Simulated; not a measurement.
Band offsets of CdSe less MgTe at a (110) junction, both in the zinc blende type (MgTe and CdSe held in this type, which need not be the stable form) on the lattice of MgTe, plain interfaces, from a 7/7 superlattice relaxed at PBE. Every level ran on that geometry; hybrids on coarser meshes.

Levels used, each named beside its values: PBE (plane waves to 420 eV, PAW); HSE06 (plane waves to 420 eV, PAW). Geometries and values that name no level are of the first. No spin–orbit coupling; with elements this heavy it can move edges by tenths of an eV. Its k-point mesh 5×4×1, Fermi–Dirac width 0.01 eV. HSE06 ran on meshes of its own (4×3×4, 4×3×5, 4×3×1); its edges and gaps are taken over the mesh and over extra points off it, mostly where PBE has its edges.

```
level                     valence offset (eV)  conduction offset (eV)  alignment
------------------------  -------------------  ----------------------  ---------
PBE                                     +0.24                   -1.96     type I
HSE06 edges, PBE line-up                    ?                       ?          ?
HSE06                                       ?                       ?          –
```

### Question
Some entries are withheld; supply them.

### Answer

- HSE06 edges, PBE line-up, valence offset (eV): +0.22
- HSE06 edges, PBE line-up, conduction offset (eV): -1.98
- HSE06 edges, PBE line-up, alignment: type I
- HSE06, valence offset (eV): +0.17
- HSE06, conduction offset (eV): -2.03

Against the last row, PBE's valence offset differs by +0.07 eV and its conduction offset by +0.07 eV (PBE less that row).
